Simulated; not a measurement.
We consider cubic perovskite TlCdF3, described by PBE (plane waves, PAW).

Numerical settings: plane-wave cutoff 520 eV, 8×8×8 k mesh, Fermi–Dirac smearing 0.01 eV, scalar-relativistic PAW data made under PBE.

Computed at the level's own relaxed cell.

Task: Predict the bulk modulus B0, band gap, direct gap at Γ, equilibrium volume per atom and equilibrium lattice constant a.

Result: 
* **bulk modulus B0**: 56.7 GPa
* **band gap**: 3.87 eV
* **direct gap at Γ**: 5.92 eV
* **equilibrium volume per atom**: 18.09 Å³/atom
* **equilibrium lattice constant a**: 4.489 Å

Note: the volume lies 6 % above that of the published cell.

Spin–orbit coupling is not included; with these elements it can move the gap by several tenths of an eV or more.

Cost on a shared machine: around 90 core-seconds (rough).

The program is a first-principles code.
